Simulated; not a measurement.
```xyz
2
Lattice="-1.4275 1.4275 2.4683 1.4275 -1.4275 2.4683 1.4275 1.4275 -2.4683" Properties=species:S:1:pos:R:3 pbc="T T T"
Ga     0.0000     0.0000     3.7329
N      0.0000     0.0000     1.7715
```

Method: r2SCAN, rigid bands (plane waves, PAW, scalar-relativistic). Condition of this run: functional r2SCAN on the same cell. Geometry: cell and atoms relaxed with PBEsol.

### Question
Predict the hole conductivity mass (n e² τ/σ) at 300 K, by direction if it differs.

### Answer
0.45 (x), 0.45 (y), 5.9 (z) mₑ.

### Question
Predict the electron conductivity mass (n e² τ/σ) at 300 K, by direction if it differs.

### Answer
0.28 (x), 0.28 (y), 0.32 (z) mₑ.

### Question
And the band gap?

### Answer
0.74 eV at this level; semilocal functionals usually fall short of the measured gap.

Rigid bands, one relaxation time for all states, no polarons. Spin-orbit coupling is left out; where it splits the top of the valence band it changes the hole mass and lowers the gap. Geometry: cell and atoms relaxed with PBEsol.

GaN (I4mm) is not the form stable at room temperature and pressure; it is a metastable, high-pressure, high- or low-temperature or hypothetical form.
